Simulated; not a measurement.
Structures of equal composition on the (111)A surface of zinc-blende InP (In plane on top): 2x2 Mg adatom at H3; 2x2 Mg adatom at T4. The slabs share one bottom face, and each structure is named by its start. These are constructed structures in small cells; real faces may alloy, dewet or reconstruct in larger ones, and not all known structures of the face are among them. Slabs of about 14 Å with all that they carry, Fermi-Dirac smearing of 0.025 eV. Bottom of the slabs: H caps on 3 of the 4 bottom sites of each 2x2 cell. Relaxed from the named starts with such symmetry as they have, on meshes of like density; energies extrapolated to zero smearing; no spin-orbit coupling, no U. Spin-polarised runs, if any, are marked in brackets with the moment per 2x2 cell, and their order is one that fits the cell; the others ran without spin. Where a second, spin-polarised start was run, the lower counts.

Host crystal: zinc-blende InP, with a band gap (PBE, scalar-relativistic without spin-orbit coupling).

These are r2SCAN, at the PBE geometry (plane waves to 500 eV, PAW) values and carry that method's errors.

**Question.** Order them by energy per 1x1 cell (lowest first) at the level r2SCAN, at the PBE geometry.

**Answer.** 2x2 Mg adatom at T4 (0.000 eV [spin, 1.0 μB a cell], gap 0.51 eV on the mesh), 2x2 Mg adatom at H3 (0.014 eV [spin, 1.0 μB a cell], gap 0.29 eV on the mesh)
